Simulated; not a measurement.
Starting structure for CO on the 1x1 (0001) surface of hcp Ti, one in a 1x1 cell, started at the site 'hollow Ti-Ti-Ti'.

```xyz
6
Lattice="2.9386 0.0000 0.0000 -1.4693 2.5449 0.0000 0.0000 0.0000 26.0000" Properties=species:S:1:pos:R:3 pbc="T T T"
Ti     1.4693     0.8483     9.6168
Ti     0.0000     1.6966    11.7793
Ti     1.4693     0.8483    14.2207
Ti     0.0000     1.6966    16.3832
C     -1.4693     2.5449    18.7832
O     -1.4693     2.5449    19.9332
```

Computed with PBE (plane waves to 420 eV, PAW).

Model: 6-atom slab, 6.8 Å thick at the start under the adsorbate (thin: gaps and levels are the slab's own), 12x12x1 mesh, Fermi-Dirac 0.1 eV, dipole correction, 2 atoms held, the rest relaxed; start symmetry kept, larger cells not searched; no spin, no spin-orbit, no U, no dispersion correction. Held atoms (counted from 1): 1, 2.

Question: Which atoms move most when this structure relaxes, how far, and what energy is gained?

Answer: the energy falls by 1.14 eV. At the end it is bonded to 3 Ti. In PBE it is, or lies within 0.03 eV of, the lowest of the starts that converged. Moves over a fifth of the largest (Å, atoms counted from 1):

```tsv
atom	Δx	Δy	Δz
C5	0.00	0.00	-0.81
O6	0.00	0.00	-0.79
```

Path of the relaxation:

```csv
step,E − E_final (eV),largest force component (eV/Å)
1,1.139,1.706
2,0.620,1.763
3,0.238,1.264
4,0.084,0.381
5,0.019,0.437
6,0.004,0.200
7,0.000,0.033
8,0.000,0.005
```
